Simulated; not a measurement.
# A computed series for MgS: response to strain

Start from MgS in the rock salt structure (space group Fm-3m, No. 225; a = 5.129 Å). Axes: x, y, z lie along the cube axes.

Strains are applied to the cell and any free atomic positions relax.

Computed with DFT with LDA, PAW potentials and a 420 eV plane-wave cutoff, no SOC.

Candidates:
(a) tensor shear ε_xy = +1.43 %
(b) tensor shear ε_xy = +0.86 %
(c) tensor shear ε_xy = +2.00 %
(d) tensor shear ε_xy = +0.29 %

Notes on the quantities. energy relative to the base: free energy F.

Q: Order them by energy relative to the base, highest first.

A: (c) tensor shear ε_xy = +2.00 % (+4.8 meV/atom), (a) tensor shear ε_xy = +1.43 % (+2.5 meV/atom), (b) tensor shear ε_xy = +0.86 % (+0.9 meV/atom), (d) tensor shear ε_xy = +0.29 % (+0.1 meV/atom)

Whether these cells are dynamically stable was not tested.
